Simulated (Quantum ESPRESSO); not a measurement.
The steps of a band-structure calculation for TbGe (Cmcm, 4 atoms in the cell) with Quantum ESPRESSO.

Method: LDA (PZ), SSSP 1.1.2 efficiency (PBE) pseudopotentials (plane waves; Quantum ESPRESSO).

Step 1 (scf):

```fortran
&CONTROL
    calculation = 'scf',
    prefix = 'pwscf',
    outdir = './tmp/',
    pseudo_dir = './',
    tprnfor = .true.,
    tstress = .true.,
/
&SYSTEM
    ibrav = 0,
    nat = 4,
    ntyp = 2,
    ecutwfc = 50,
    ecutrho = 400,
    occupations = 'smearing',
    smearing = 'cold',
    degauss = 0.0073499,
    nspin = 2,
    starting_magnetization(1) = 0.316,
    input_dft = 'pz',
/
&ELECTRONS
    conv_thr = 1.0d-9,
    mixing_beta = 0.4,
/
ATOMIC_SPECIES
Tb   158.9254  Tb.GGA-PBE-paw-v1.0.UPF
Ge    72.6300  ge_pbe_v1.4.uspp.F.UPF
CELL_PARAMETERS {angstrom}
   2.14811000    -5.36677500     0.00000000
   2.14811000     5.36677500     0.00000000
   0.00000000     0.00000000     3.95608000
ATOMIC_POSITIONS {angstrom}
Tb    2.14811000   -3.88232504    2.96706000
Tb    2.14811000    3.88232504    0.98902000
Ge    2.14811000    0.90569695    0.98902000
Ge    2.14811000   -0.90569695    2.96706000
K_POINTS {automatic}
2 2 2  0 0 0
```

Step 2 (bands):

```fortran
&CONTROL
    calculation = 'bands',
    prefix = 'pwscf',
    outdir = './tmp/',
    pseudo_dir = './',
    verbosity = 'high',
/
&SYSTEM
    ibrav = 0,
    nat = 4,
    ntyp = 2,
    ecutwfc = 50,
    ecutrho = 400,
    occupations = 'smearing',
    smearing = 'cold',
    degauss = 0.0073499,
    nbnd = 41,
    nspin = 2,
    starting_magnetization(1) = 0.316,
    input_dft = 'pz',
/
&ELECTRONS
    conv_thr = 1.0d-9,
    startingwfc = 'random',
    diago_thr_init = 1.0d-6,
    diagonalization = 'cg',
/
ATOMIC_SPECIES
Tb   158.9254  Tb.GGA-PBE-paw-v1.0.UPF
Ge    72.6300  ge_pbe_v1.4.uspp.F.UPF
CELL_PARAMETERS {angstrom}
   2.14811000    -5.36677500     0.00000000
   2.14811000     5.36677500     0.00000000
   0.00000000     0.00000000     3.95608000
ATOMIC_POSITIONS {angstrom}
Tb    2.14811000   -3.88232504    2.96706000
Tb    2.14811000    3.88232504    0.98902000
Ge    2.14811000    0.90569695    0.98902000
Ge    2.14811000   -0.90569695    2.96706000
K_POINTS {crystal_b}
14
  0.00000000   0.00000000   0.00000000   8  ! G
  0.29005219   0.29005219   0.00000000   3  ! X
  0.00000000   0.50000000   0.00000000   8  ! S
  0.00000000   0.50000000   0.50000000   3  ! R
  0.29005219   0.29005219   0.50000000   8  ! A
  0.00000000   0.00000000   0.50000000   8  ! Z
  0.00000000   0.00000000   0.00000000   6  ! G
 -0.50000000   0.50000000   0.00000000   6  ! Y
 -0.29005219   0.70994781   0.00000000   8  ! X1
 -0.29005219   0.70994781   0.50000000   6  ! A1
 -0.50000000   0.50000000   0.50000000   8  ! T
 -0.50000000   0.50000000   0.00000000   1  ! Y
  0.00000000   0.00000000   0.50000000   6  ! Z
 -0.50000000   0.50000000   0.50000000   1  ! T
```

Step 3 (bands.x):

```fortran
&BANDS
    prefix = 'pwscf',
    outdir = './tmp/',
    filband = 'bands.dat',
    lsym = .false.,
/
```

Output of bands (abridged):

```
     Atomic positions and unit cell read from directory:
     ./tmp/pwscf.save/

     Message from routine setup:
     using ibrav=0 with symmetry is DISCOURAGED, use correct ibrav instead
     G-vector sticks info
     --------------------
     sticks:   dense  smooth     PW     G-vecs:    dense   smooth      PW
     Sum        2613    1315    385                83131    29431    4731

     bravais-lattice index     =            0
   [... lines left out ...]
     unit-cell volume          =     615.5475 (a.u.)^3
     atomic species   magnetization
   [... lines left out ...]
   -10.7480 -10.7467 -10.7094 -10.7000  -9.8705  -9.6717  -9.6387  -9.6316
    -9.4907  -9.4599   2.3124   5.9818   8.7590   8.8060   8.8127   8.8254
     8.8301   8.8388   8.8392   8.8442   8.8833   8.9079   8.9524   8.9605
     8.9664   8.9893  10.1826  11.4781  12.0442  12.0603  13.5766  13.6279
    14.3558

   [... 78 blocks of this kind left out ...]

 ------ SPIN DOWN ----------

          k = 0.0000 0.0000 0.0000 (  3663 PWs)   bands (ev):

   -30.7119 -30.6628 -10.8827 -10.8410 -10.7948 -10.7871 -10.7690 -10.7556
   -10.7491 -10.7411 -10.7140 -10.7015  -8.1850  -7.9488  -7.9113  -7.8885
    -7.7086  -7.6930   2.3467   6.0154  10.5561  11.3230  11.8490  12.3049
    12.7045  12.8356  12.8534  12.9371  12.9411  12.9852  13.0103  13.0658
    13.0716  13.1180  13.1233  13.1909  13.2563  13.4112  13.9759  14.3834
    15.0660

          k = 0.0976 0.0000 0.0000 (  3665 PWs)   bands (ev):

   -30.7109 -30.6628 -10.8826 -10.8415 -10.7956 -10.7869 -10.7694 -10.7557
   -10.7497 -10.7407 -10.7138 -10.7014  -8.1836  -7.9553  -7.9080  -7.8958
    -7.7072  -7.6930   2.3864   6.0515  10.3006  11.4946  11.8092  12.2763
    12.6966  12.8373  12.8546  12.9245  12.9532  12.9849  13.0172  13.0651
    13.0752  13.1163  13.1178  13.1917  13.2280  13.4180  14.1014  14.2403
    14.9413

   [... 78 blocks of this kind left out ...]
```

Output of bands.x (abridged):

```
     Reading xml data from directory:

     ./tmp/pwscf.save/

     G-vector sticks info
     --------------------
     sticks:   dense  smooth     PW     G-vecs:    dense   smooth      PW
     Sum        2613    1315    385                83131    29431    4731

     Reading collected, re-writing distributed wavefunctions
     high-symmetry point:  0.0000 0.0000 0.0000   x coordinate   0.0000
     high-symmetry point:  0.7806 0.0000 0.0000   x coordinate   0.7806
     high-symmetry point:  0.6728 0.2693 0.0000   x coordinate   1.0706
     high-symmetry point:  0.6728 0.2693 0.7306   x coordinate   1.8012
     high-symmetry point:  0.7806 0.0000 0.7306   x coordinate   2.0913
     high-symmetry point:  0.0000 0.0000 0.7306   x coordinate   2.8718
   [... 3 lines left out ...]
     high-symmetry point:  0.5650 0.5386 0.7306   x coordinate   5.4366
     high-symmetry point:  0.0000 0.5386 0.7306   x coordinate   6.0016
     high-symmetry point:  0.0000 0.5386 0.0000   x coordinate   6.7322
     high-symmetry point:  0.0000 0.0000 0.7306   x coordinate   6.7322
     high-symmetry point:  0.0000 0.5386 0.7306   x coordinate   7.2707

     Plottable bands (eV) written to file bands.dat.gnu
     Bands written to file bands.dat

   JOB DONE.
```

The starting cell comes from a database of computed structures (which also holds hypothetical and non-ambient phases and stackings), without a prior relaxation at this level. The 2×2×2 mesh of the scf step is coarse for a metal, so the density and the band positions are not converged with it, and the bands step warned of one unconverged eigenvalue. The magnetic order is ferromagnetic, as reached from the typed start; others were not searched systematically. With U or open f shells several self-consistent states can exist. The f electrons are in the valence without U or exact exchange, which can misplace them near the Fermi level. Spin-orbit terms, which matter for f shells, are left out.
